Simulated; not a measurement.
Terminations of the (100) surface of silicon, measured from the surface '1 pair of surface atoms bonded, H on every dangling bond'. Atoms come from or go to: B: alpha boron, Br: ½ Br2(g), C: graphite, Cl: ½ Cl2(g), Ge: germanium, H: ½ H2(g), Si: silicon. ΔE is the energy of forming the row's surface from that one (negative: more stable at these reservoirs); the vacuum level's shift is aligned on the shared bottom. No zero-point or thermal terms. These are constructed structures in small cells; real faces may alloy, dewet or reconstruct in larger ones, and not all known structures of the face are among them. Slabs of about 16 Å, Fermi-Dirac smearing of 0.025 eV. Bottom of the slabs: built like the top, H on every dangling bond, free. Relaxed from the named starts with such symmetry as they have, on meshes of like density; energies extrapolated to zero smearing; spin only where a row says so; no spin-orbit coupling, no U. Brackets mark spin-polarised runs, whose order is one that fits the cell. Where a second, spin-polarised start was run, the lower counts. A dash marks a value that is undefined for that row (no clear gap, or no work function of a gapped slab) or was not read reliably on its mesh.

Method: PBE (plane waves to 420 eV, PAW).

| surface | atoms added per 1x1 | ΔE per 1x1 (eV) | shift of the vacuum level (eV) | work function (eV) |
|---|---|---|---|---|
| 1 pair of surface atoms bonded, C on one of 2 surface atoms, no caps (2 C–Si bonds formed) | +0.5 C, -1 H, -0.5 Si | 1.59 | -0.04 | – |
| 1 pair of surface atoms bonded, no caps | -1 H | 0.97 | 0.35 | – |
| 1 pair of surface atoms bonded, C on one of 2 atoms under the surface, Cl on every dangling bond (like top atoms buckled by 0.8 Å) | +0.5 C, +1 Cl, -1 H, -0.5 Si | -0.74 | 1.02 | – |
| 1 pair of surface atoms bonded, Ge on one of 2 atoms under the surface, no caps | +0.5 Ge, -1 H, -0.5 Si | 1.00 | 0.38 | – |
| 1 pair of surface atoms bonded, Cl on 1 of 2 dangling bonds, none on a paired Si at depth 0.0 Å [spin, 0.4 μB a cell] | +0.5 Cl, -1 H | -0.23 | 0.75 | 5.16 |
| 1 pair of surface atoms bonded, B on one of 2 surface atoms (three bonds, no cap there), H on every dangling bond elsewhere | +0.5 B, -0.5 H, -0.5 Si | … | -0.05 | – |
| 1 pair of surface atoms bonded, C on one of 2 atoms under the surface, no caps (1 C–Si bonds formed) | +0.5 C, -1 H, -0.5 Si | 1.75 | 0.25 | – |
| 1 pair of surface atoms bonded, Br on every dangling bond | +1 Br, -1 H | -1.14 | 0.78 | – |
| 1 pair of surface atoms bonded, Ge on the surface atoms and those under them, Cl on every dangling bond | +1 Cl, +2 Ge, -1 H, -2 Si | -1.16 | 1.55 | – |
| 1 pair of surface atoms bonded, Ge on one of 2 surface atoms, Cl on every dangling bond | +1 Cl, +0.5 Ge, -1 H, -0.5 Si | … | 1.35 | – |
| 1 pair of surface atoms bonded, C on one of 2 atoms under the surface, H on every dangling bond (like top atoms buckled by 0.7 Å) | +0.5 C, -0.5 Si | 0.88 | 0.04 | – |
| 1 pair of surface atoms bonded, B on one of 2 atoms under the surface, Cl on every dangling bond (like top atoms buckled by 0.5 Å) [spin start, no net moment] | +0.5 B, +1 Cl, -1 H, -0.5 Si | -0.89 | 1.50 | 6.25 |

Task: Fill in the missing entries.

Result: 
- 1 pair of surface atoms bonded, B on one of 2 surface atoms (three bonds, no cap there), H on every dangling bond elsewhere, ΔE per 1x1 (eV): 0.89
- 1 pair of surface atoms bonded, Ge on one of 2 surface atoms, Cl on every dangling bond, ΔE per 1x1 (eV): -1.36
